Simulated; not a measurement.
The starting structures come from a database of crystals and need not be the phases stable at ambient conditions.

 Where the default PAW files enter, the runs use the earlier of the program's two default sets.

By PBEsol, the system below comes out a metal.

Here is the system:

```
Co2Ge
1.0
    5.01505     0.00000     0.00000
    0.00000     6.93735     0.00000
    0.00000     3.46867     2.00264
Co Ge
4 2
Direct
  0.75000   0.33333   0.00000
  0.25000   0.66667   0.00000
  0.50000   0.00000   0.00000
  0.00000   0.00000   0.00000
  0.75000   0.66667   0.00000
  0.25000   0.33333   0.00000
```

Space group of this cell: P6_3/mmc. The cell is taken as given; by PBEsol its mean pressure is -9.4 GPa.

Signs of the converged moments (0: under 0.4 μB), in the order of the atoms: 0 0 0 0 0 0.

The current flows along the normal of the first two printed cell vectors, the (110) plane of the conventional cell. No spin-orbit coupling; the value is a mean over 0.1 eV about the Fermi level. The run is spin-polarised; it started from ferromagnetic moments on Co but lost them, so the value is for a non-magnetic state, which was not compared with magnetic ones and need not be the ground state.

Task: Predict the ballistic conductance per area from PBEsol.

Result: 0.66 × 10¹⁵ S/m² for both spins.
